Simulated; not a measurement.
## Response to strain in ZnInGaO4

The parent structure is ZnInGaO4 (space group R3m, No. 160).

```yaml
crystal:
  lattice:
    - [1.67799, 0.96879, 8.70467]
    - [-1.67799, 0.96879, 8.70467]
    - [0.00000, -1.93758, 8.70467]
  atoms:
    - { symbol: In, position: [0.99692, 0.99692, 0.99692] }
    - { symbol: Ga, position: [0.21295, 0.21295, 0.21295] }
    - { symbol: Zn, position: [0.78119, 0.78119, 0.78119] }
    - { symbol: O, position: [0.13648, 0.13648, 0.13648] }
    - { symbol: O, position: [0.87897, 0.87897, 0.87897] }
    - { symbol: O, position: [0.28877, 0.28877, 0.28877] }
    - { symbol: O, position: [0.70472, 0.70472, 0.70472] }
```

Cartesian axes are those of the cell as printed.

Strains are applied to the cell and any free atomic positions relax.

Calculations: PBE (plane waves to 420 eV, PAW, spin-orbit coupling left out), earlier PAW set.

Notes on the quantities. energy relative to the base: free energy F.

| case | band gap | energy relative to the base | space group |
|---|---|---|---|
| base | 1.11 eV | 0 meV/atom | R3m (No. 160) |
| uniaxial strain ε_xx = −5.59 % | 1.18 eV | +30 meV/atom | Cm (No. 8) |
| uniaxial strain ε_zz = −3.59 % | 1.31 eV | +12 meV/atom | R3m (No. 160) |
| tensor shear ε_yz = +1.20 % | 1.10 eV | +1.3 meV/atom | Cm (No. 8) |

Whether these cells are dynamically stable was not tested.

The program is a quantum-chemistry and plane-wave code.
